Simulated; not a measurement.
**BeS: response to strain**

The parent structure is BeS in the zinc blende structure (space group F-43m, No. 216; a = 4.8761 Å). Axes: x, y, z lie along the cube axes.

Strains are applied to the cell and any free atomic positions relax.

The values are results of PBE, without spin-orbit coupling, not measurements.

Candidates:
(a) tensor shear ε_xy = +1.71 %
(b) tensor shear ε_xy = +0.29 %
(c) tensor shear ε_xy = +0.86 %
(d) tensor shear ε_xy = +0.57 %
(e) tensor shear ε_xy = +1.14 %

Before the change:

```
Property              Result
-------------------  -------
Smallest direct gap  5.61 eV
```

Problem. Order them by smallest direct gap, lowest first.

Solution. (a) tensor shear ε_xy = +1.71 % (5.27 eV), (e) tensor shear ε_xy = +1.14 % (5.41 eV), (c) tensor shear ε_xy = +0.86 % (5.47 eV), (d) tensor shear ε_xy = +0.57 % (5.52 eV), (b) tensor shear ε_xy = +0.29 % (5.57 eV)

No phonon test of stability was made.
